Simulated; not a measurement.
MgS under load (space group I4/mmm), r2SCAN with spin-orbit coupling, rigid bands. Condition of this run: biaxial stress xx = yy = 2 GPa (compression positive) (the target of the relaxation). Band gap 3.40 eV, N_c = 1.17e19 cm⁻³ and N_v = 3.45e19 cm⁻³ at 300 K, conductivity masses along x (a = (0.00, 2.57, 2.62) Å; b = (2.57, 0.00, 2.62) Å; c = (2.57, 2.57, 0.00) Å) of 0.396 mₑ (electrons) and 1.19 mₑ (holes). Take k_BT = 0.02585 eV.

What thermal injection velocity √(2k_BT/πm) limits a ballistic channel along the direction named?

8.55e6 cm/s for electrons and 4.93e6 cm/s for holes, a ratio of √(m_h/m_e) = 1.73, for dilute carriers.

A film of it is 2 nm thick, with its normal along the direction named. Estimate the confinement energies in an infinite well.

ħ²π²/(2m t²) = 0.376 eV·nm²/(m/mₑ × t²) gives 237 meV for electrons and 79.0 meV for holes, so the gap would widen to about 3.72 eV. Finite barriers and nonparabolic bands lower this, and with several valleys or bands the heaviest mass along the normal sets the lowest level, not this average.

Find the intrinsic carrier density and the intrinsic Fermi level.

n_i = √(N_c N_v) exp(−E_g/2k_BT) = 2.01e19 × exp(−65.76) = 5.5e-10 cm⁻³. The level lies (k_BT/2) ln(N_v/N_c) = 14 meV from mid-gap (positive towards the conduction band). Each 0.1 eV added to the gap lowers n_i by a factor of 6.9.

Rigid bands with the computed gap; masses take one relaxation time for all states.
